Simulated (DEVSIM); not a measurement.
Structure: TiN/Si3N4/n-Si capacitor, at 300 K.

```tsv
layer (left to right)	material	thickness (nm)	Nd (cm⁻³)
1	Si3N4	13.0	-
2	Si	2300	6.1e16
```

Metal gate on the left, work function 4.7 eV. Fixed charge at the semiconductor interface 0 cm⁻² (in units of +e); no interface traps.

The device is made up for the run: typed textbook-type constants, with dimensions and the other settings drawn at random. Values at 300 K.

```tsv
parameter	Si3N4	Si
gap (eV)	5.1	1.124
affinity (eV)	2.1	4.05
permittivity	7.5	11.7
Nc (cm⁻³)	-	2.86e19
Nv (cm⁻³)	-	3.1e19
```

DEVSIM, 1D Poisson equation in equilibrium, Boltzmann statistics, complete ionisation; no quantum confinement or tunnelling. Metal contacts follow the ideal Schottky-Mott rule: no Fermi-level pinning, no interface dipoles.

### Question
Tabulate band edges, carrier densities and field at -0.4 V on the gate.

### Answer
Energies count from the Fermi level of the right contact; mesh points crowd at the junctions.

```
x (μm)    Ec (eV)  Ev (eV)  n (cm⁻³)  p (cm⁻³)  field (V/cm)
--------  -------  -------  --------  --------  ------------
0.000       3.000   -2.100     < 1e2     < 1e2       -170000
0.001269    2.978   -2.122     < 1e2     < 1e2       -170000
0.003671    2.937   -2.163     < 1e2     < 1e2       -170000
0.007898    2.864   -2.236     < 1e2     < 1e2       -170000
0.01166     2.800   -2.300     < 1e2     < 1e2       -170000
0.01296     2.777   -2.323     < 1e2     < 1e2       -160000
0.01429     0.813   -0.311    630000    1.8e14       -110000
0.01883     0.764   -0.360   4100000    2.8e13       -100000
0.02707     0.681   -0.443     1.0e8    1.1e12        -97000
0.04617     0.514   -0.610    6.7e10     1.7e9        -79000
0.08666     0.272   -0.852    7.7e14    150000        -41000
0.2256      0.159   -0.965    6.1e16      1900           -33
0.4777      0.159   -0.965    6.1e16      1900           ≈ 0
1.027       0.159   -0.965    6.1e16      1900           ≈ 0
1.853       0.159   -0.965    6.1e16      1900           ≈ 0
2.103       0.159   -0.965    6.1e16      1900           ≈ 0
2.217       0.159   -0.965    6.1e16      1900           ≈ 0
2.270       0.159   -0.965    6.1e16      1900           ≈ 0
2.299       0.159   -0.965    6.1e16      1900           ≈ 0
2.307       0.159   -0.965    6.1e16      1900           ≈ 0
2.311       0.159   -0.965    6.1e16      1900           ≈ 0
2.313       0.159   -0.965    6.1e16      1900           ≈ 0
```
